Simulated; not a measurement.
Step 1 of the relaxation of Pd vacancy + C interstitial in fcc Pd, charge 0: positions (Å) and forces (eV/Å). These are PBE, PAW (plane waves to 420 eV) values and carry that method's errors. 6×6×6 shifted k-points, no spin polarisation. The relaxation began from host sites. No random moves were made, so the site's symmetry is held. Other starts of this defect can end lower.

```
32
Lattice="7.8874 0.0000 0.0000 0.0000 7.8874 0.0000 0.0000 0.0000 7.8874" Properties=species:S:1:pos:R:3:forces:R:3 pbc="T T T"
Pd     0.0000     1.9718     1.9718   -0.2252   -0.0534   -0.0534
Pd     1.9718     0.0000     1.9718   -0.6188    0.0000   -0.4323
Pd     1.9718     1.9718     0.0000   -0.6188   -0.4323    0.0000
Pd     0.0000     0.0000     3.9437   -0.0701    0.0000    0.0000
Pd     0.0000     1.9718     5.9155   -0.2252   -0.0534    0.0534
Pd     1.9718     0.0000     5.9155   -0.6188    0.0000    0.4323
Pd     1.9718     1.9718     3.9437   -0.0169   -0.0103    0.0000
Pd     0.0000     3.9437     0.0000   -0.0701    0.0000    0.0000
Pd     0.0000     5.9155     1.9718   -0.2252    0.0534   -0.0534
Pd     1.9718     3.9437     1.9718   -0.0169    0.0000   -0.0103
Pd     1.9718     5.9155     0.0000   -0.6188    0.4323    0.0000
Pd     0.0000     3.9437     3.9437    0.0506    0.0000    0.0000
Pd     0.0000     5.9155     5.9155   -0.2252    0.0534    0.0534
Pd     1.9718     3.9437     5.9155   -0.0169    0.0000    0.0103
Pd     1.9718     5.9155     3.9437   -0.0169    0.0103    0.0000
Pd     3.9437     0.0000     0.0000    0.3095    0.0000    0.0000
Pd     3.9437     1.9718     1.9718    0.1871    0.1347    0.1347
Pd     5.9155     0.0000     1.9718    0.2089    0.0000   -0.2957
Pd     5.9155     1.9718     0.0000    0.2089   -0.2957    0.0000
Pd     3.9437     0.0000     3.9437   -0.1085    0.0000    0.0000
Pd     3.9437     1.9718     5.9155    0.1871    0.1347   -0.1347
Pd     5.9155     0.0000     5.9155    0.2089    0.0000    0.2957
Pd     5.9155     1.9718     3.9437    0.0600   -0.0744    0.0000
Pd     3.9437     3.9437     0.0000   -0.1085    0.0000    0.0000
Pd     3.9437     5.9155     1.9718    0.1871   -0.1347    0.1347
Pd     5.9155     3.9437     1.9718    0.0600    0.0000   -0.0744
Pd     5.9155     5.9155     0.0000    0.2089    0.2957    0.0000
Pd     3.9437     3.9437     3.9437   -0.0360    0.0000    0.0000
Pd     3.9437     5.9155     5.9155    0.1871   -0.1347   -0.1347
Pd     5.9155     3.9437     5.9155    0.0600    0.0000    0.0744
Pd     5.9155     5.9155     3.9437    0.0600    0.0744    0.0000
C      1.4789     0.0000     0.0000    1.6525    0.0000    0.0000
```

The cell's energy here lies 0.77 eV above the relaxed end, reached after 7 steps.
